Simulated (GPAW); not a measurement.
**Input and output of a self-consistent single point for N₂ (P4_2/mnm, 4 atoms in the cell) (GPAW)**

Level of theory: PBEsol, GPAW PAW datasets PBEsol (made by gpaw-setup) (plane waves; GPAW).

Input as run:

```python
from ase import Atoms
from ase.units import GPa
from gpaw import GPAW, PW, FermiDirac

atoms = Atoms(['N', 'N', 'N', 'N'],
              cell=[[4.147363, 0.000000, 0.000000],
                    [0.000000, 4.147363, 0.000000],
                    [0.000000, 0.000000, 5.428772]],
              scaled_positions=[[0.904280, 0.904280, 0.000000],
                                [0.095720, 0.095720, 0.000000],
                                [0.595720, 0.404280, 0.500000],
                                [0.404280, 0.595720, 0.500000]],
              pbc=True)

calc = GPAW(mode=PW(950),
            xc='PBEsol',
            kpts={'size': (6, 6, 4), 'gamma': True},
            occupations=FermiDirac(0.0),
            nbands=-6,
            convergence={'bands': -4},
            symmetry={'symmorphic': False, 'tolerance': 0.0005},
            maxiter=150)

atoms.calc = calc

energy = atoms.get_potential_energy()
print('Energy (eV):', round(energy, 6))
forces = atoms.get_forces()
print('Forces (eV/Ang):')
print(forces.round(5))
stress = atoms.get_stress()
print('Stress (GPa, Voigt):', (stress / GPa).round(4))
```

Output (repeated stretches shortened):

```
Input parameters:
  convergence: {bands: -4}
  kpts: {gamma: True,
         size: (6, 6, 4)}
  maxiter: 150
  mode: {ecut: 950.0,
         name: pw}
  nbands: -6
  occupations: {fixmagmom: False,
                name: fermi-dirac,
                width: 0.0}
  symmetry: {symmorphic: False,
             tolerance: 0.0005}
  xc: PBEsol

species:
  N:
    name: Nitrogen
    Z: 7.0
    valence: 5
    core: 2
    charge: 0.0
    file: N.PBEsol.gz

    # Using partial waves for N as LCAO basis

Reference energy: -5903.880359  # eV

Spin-paired calculation

Convergence criteria:
 Maximum [total energy] change in last 3 cyles: 0.0005 eV / valence electron
 Maximum integral of absolute [dens]ity change: 0.0001 electrons / valence electron
 Maximum integral of absolute [eigenst]ate change: 4e-08 eV^2 / valence electron
 Maximum number of scf [iter]ations: 150

Symmetries present (total): 16
Symmetries with fractional translations: 8
144 k-points: 6 x 6 x 4 Monkhorst-Pack grid + [1/12,1/12,1/8]
30 k-points in the irreducible part of the Brillouin zone
       k-points in crystal coordinates                weights
   0:     0.00000000    0.00000000    0.00000000          1/144
   1:     0.00000000    0.00000000    0.25000000          2/144
   2:     0.00000000    0.00000000    0.50000000          1/144
   [... 7 lines left out ...]
          ...
  29:     0.50000000    0.50000000    0.50000000          1/144

Wave functions: Plane wave expansion
  Cutoff energy: 950.000 eV
  Number of coefficients (min, max): 6144, 6251
  Pulay-stress correction: 0.000000 eV/Ang^3 (de/decut=0.000000)

Occupation numbers: # Zero width

Eigensolver

Densities:
  Coarse grid: 30*30*40 grid
  Fine grid: 60*60*80 grid
  Total Charge: 0.000000

Density mixing:
  Method: separate
  Backend: pulay
  Linear mixing parameter: 0.05
  old densities: 5
  Damping of long wavelength oscillations: 50

Hamiltonian:
  XC and Coulomb potentials evaluated on a 60*60*80 grid
  External potential:
    NoExternalPotential

XC parameters: PBEsol with 2 nearest neighbor stencil

Number of atoms: 4
Number of atomic orbitals: 16
Number of bands in calculation: 16
Number of valence electrons: 20
Bands to converge: 12

Density initialized from atomic densities
  16 bands from LCAO basis set

Atomic positions and initial magnetic moments

Positions:
   0 N      3.750377    3.750377    0.000000    ( 0.0000,  0.0000,  0.0000)
   1 N      0.396986    0.396986    0.000000    ( 0.0000,  0.0000,  0.0000)
   2 N      2.470667    1.676696    2.714386    ( 0.0000,  0.0000,  0.0000)
   3 N      1.676696    2.470667    2.714386    ( 0.0000,  0.0000,  0.0000)

Unit cell:
           periodic     x           y           z      points  spacing
  1. axis:    yes    4.147363    0.000000    0.000000    30     0.1382
  2. axis:    yes    0.000000    4.147363    0.000000    30     0.1382
  3. axis:    yes    0.000000    0.000000    5.428772    40     0.1357

  Lengths:   4.147363   4.147363   5.428772
  Angles:   90.000000  90.000000  90.000000

Effective grid spacing dv^(1/3) = 0.1374

     iter     time        total  log10-change:
                         energy   eigst   dens
iter:   1 --:--:--   -35.958383   +0.75
iter:   2 --:--:--   -35.863302   -0.66  -0.93
iter:   3 --:--:--   -34.639391   -0.54  -0.95
iter:   4 --:--:--   -34.798897   -0.88  -1.48
iter:   5 --:--:--   -34.644370   -2.22  -1.38
iter:   6 --:--:--   -34.600167   -1.77  -1.64
iter:   7 --:--:--   -34.595769   -3.39  -2.25
iter:   8 --:--:--   -34.596027c  -3.60  -2.69
iter:   9 --:--:--   -34.595706c  -4.48  -2.72
iter:  10 --:--:--   -34.595767c  -4.41  -3.43
iter:  11 --:--:--   -34.595733c  -4.46  -3.13
iter:  12 --:--:--   -34.595697c  -5.41  -3.26
iter:  13 --:--:--   -34.595698c  -6.27  -4.35c
iter:  14 --:--:--   -34.595698c  -7.19  -4.51c
iter:  15 --:--:--   -34.595698c  -8.21c -4.51c

Converged after 15 iterations.

Dipole moment: (0.000000, 0.000000, -0.000000) |e|*Ang

Energy contributions relative to reference atoms: (reference = -5903.880359)

Kinetic:        +30.868943
Potential:      -41.492069
External:        +0.000000
XC:             -24.425039
Entropy (-ST):   +0.000000
Local:           +0.452468
SIC:             +0.000000
--------------------------
Free energy:    -34.595698
Extrapolated:   -34.595698

Showing only first 2 kpts
 Kpt  Band  Eigenvalues  Occupancy
  0     8     -6.86920    2.00000
  0     9     -6.14933    2.00000
  0    10      0.81289    0.00000
  0    11      1.61064    0.00000

  1     8     -6.63058    2.00000
  1     9     -6.19732    2.00000
  1    10      0.91993    0.00000
  1    11      1.48284    0.00000

Fermi level: -2.57654

Gap: 6.779 eV
Transition (v -> c):
  (s=0, k=29, n=9, [0.50, 0.50, 0.50]) -> (s=0, k=0, n=10, [0.00, 0.00, 0.00])
Direct/indirect transitions are different
Direct gap: 6.962 eV
Transition at: (s=0, k=0, n=9, [0.00, 0.00, 0.00])
Energy (eV): -34.595698

Forces in eV/Ang:
  0 N     2.12746    2.12746    0.00000
  1 N    -2.12746   -2.12746    0.00000
  2 N    -2.12746    2.12746    0.00000
  3 N     2.12746   -2.12746    0.00000

Stress tensor:
     0.035180    -0.000000     0.000000
    -0.000000     0.035180     0.000000
     0.000000     0.000000    -0.001082
Stress (GPa, Voigt): [ 5.6365  5.6365 -0.1733  0.      0.     -0.    ]
```

The run converged in 15 iterations. GPAW prints stress with tension positive.

At such cutoffs GPAW's stress carries a finite-basis (Pulay) error, which enters relaxed cells too; its log prints stress with tension positive.

The starting cell comes from a database of computed structures (which also holds hypothetical and non-ambient phases and stackings), without a prior relaxation at this level. Its lattice was rescaled by a random factor within 2.5 % of one. Forces in this geometry exceed 1 eV/Å.

Cost on one core of a shared machine: roughly 40 s.
